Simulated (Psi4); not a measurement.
Psi4 1.11, B3LYP/def2-svp: Cc1ccsc1-c1cc2sc(-c3ccccc3)cc2s1, 32 atoms. The geometry is a generated start, not checked to be a minimum at this level.

```json
{
  "task": "energy",
  "method": "b3lyp",
  "basis": "def2-svp",
  "scf_type": "df (default)",
  "guess": "auto, which took SAD (default)",
  "diis_max_vecs": "10 (default)",
  "scf_initial_accelerator": "adiis (default)",
  "e_convergence": "1e-06 (default)",
  "d_convergence": "1e-06 (default)",
  "dft_radial_points": "75 (default)",
  "dft_spherical_points": "302 (default)",
  "basis_functions": "352",
  "grid_points": "658928"
}
```

On 4 threads. Build: conda-forge: OpenMP (LLVM), MKL, Libint2. Single runs; times are not shown.

Values of memory tried: 8 GB, 4 GB, 2 GB, 1 GB, 0.5 GB, 0.3 GB.

Q: Which of these memory settings still run, and by which path?

A: It runs down to 0.3 GB, the lowest tried, with the same result. At 8 GB: SCF: fitted integrals in core. From 1 GB down: SCF: fitted integrals on disk.

```csv
memory,path,peak memory
8 GB,SCF: fitted integrals in core,4.9 GiB
4 GB,SCF: fitted integrals in core,3.4 GiB
2 GB,SCF: fitted integrals in core,2.2 GiB
1 GB,SCF: fitted integrals on disk,1.0 GiB
0.5 GB,SCF: fitted integrals on disk,0.69 GiB
0.3 GB,SCF: fitted integrals on disk,0.55 GiB
```

Peak memory is the kernel's count for the largest process, libraries included and scratch files not. The peak passes the setting at 2 GB, 1 GB, 0.5 GB, 0.3 GB: it is no hard cap.
